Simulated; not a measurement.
Base system: CaSe in the rock salt structure (space group Fm-3m, No. 225).

```yaml
crystal:
  lattice:
    - [0.00000, 2.93425, 2.93425]
    - [2.93425, 0.00000, 2.93425]
    - [2.93425, 2.93425, 0.00000]
  atoms:
    - { symbol: Ca, position: [0.00000, 0.00000, 0.00000] }
    - { symbol: Se, position: [0.50000, 0.50000, 0.50000] }
```

Cartesian axes are those of the cell as printed.

Level of theory: Kohn–Sham DFT with the PBEsol functional, run with PAW and 420 eV plane waves, scalar-relativistic without spin-orbit coupling.

For the base:

```
Item                            Result
-----------------------------  -------
Smallest direct gap            2.85 eV
Shortest interatomic distance  2.934 Å
```

Perturbation: biaxial strain −0.83 %, plane normal [111], relaxed out of plane (Cartesian); in-plane vectors clamped, the third vector and the atoms free.

Predict the new smallest direct gap, ratio −ε⊥/ε∥ and shortest interatomic distance.

The smallest direct gap falls by 0.06 eV (2.85 eV → 2.79 eV); the ratio −ε⊥/ε∥ comes out as 0.76; the shortest interatomic distance decreases by 0.010 Å (2.934 Å → 2.924 Å).

No phonon test of stability was made.
